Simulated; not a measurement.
The parent structure is ZnCu$_{2}$SnS$_{4}$ (space group I-4, No. 82; a = 5.4683 Å, c = 10.9348 Å). Axes: x, y, z lie along a, b, c of the conventional cell.

Computed with Kohn–Sham DFT with the PBE functional, run with PAW and 420 eV plane waves, no spin-orbit coupling.

Base values:

The pressure is 0.0 GPa. The shortest interatomic distance is 2.317 Å.

The change: the cell is compressed by 2.26 % along x with no lateral relaxation, atoms relaxed at fixed cell.

What does the calculation give for the energy relative to the base after the change?

The energy goes up by 3.1 meV/atom.

Estimate the effect on the pressure.

The pressure (mean of the normal stresses, compression positive) goes from zero to 1.6 GPa.

Estimate the effect on the shortest interatomic distance.

The shortest interatomic distance decreases by 0.019 Å (2.317 Å → 2.298 Å).

The cells carry an imposed strain or load. Whether these cells are dynamically stable was not tested. All final runs are without spin polarisation. Gaps under 0.05 eV, about the width of the smearing, are given as zero.
